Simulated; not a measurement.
# GaCuSe2: strain tensor (xx, yy, zz, yz, xz, xy) = (+0.16, +0.52, +0.41, +0.13, +0.38, +0.72) %

Consider GaCuSe₂ in the chalcopyrite structure (space group I-42d, No. 122; a = 5.672 Å, c = 11.263 Å). Axes: x, y, z lie along a, b, c of the conventional cell.

One thing is altered: strain tensor (xx, yy, zz, yz, xz, xy) = (+0.16, +0.52, +0.41, +0.13, +0.38, +0.72) %; the atoms relax in the strained cell.

Computed with PBE, PAW, 420 eV (without spin-orbit coupling). k-mesh 8×8×8 (Γ-centred); smearing 0.05 eV (Fermi–Dirac).

The volume per atom grows by 0.25 Å³ to 22.89 Å³ and the space group goes from I-42d (No. 122) to P1 (No. 1). The energy goes up by 1.3 meV/atom and the band gap becomes 0.06 eV (base: zero) (uncertain: the Fermi level lies in a band; the changed cell). The stress (xx, yy, zz, yz, xz, xy; compression positive) is (-0.6, -0.7, -0.7, -0.1, -0.3, -0.6) GPa (rough).

Without a gap, meshes like the base's 8×8×8 leave anisotropic stresses uncertain by several tenths of a GPa, and small strain energies with them. Whether these cells are dynamically stable was not tested. All final runs are without spin polarisation. The zero or small gap of GaCuSe2 can change with the level of theory.
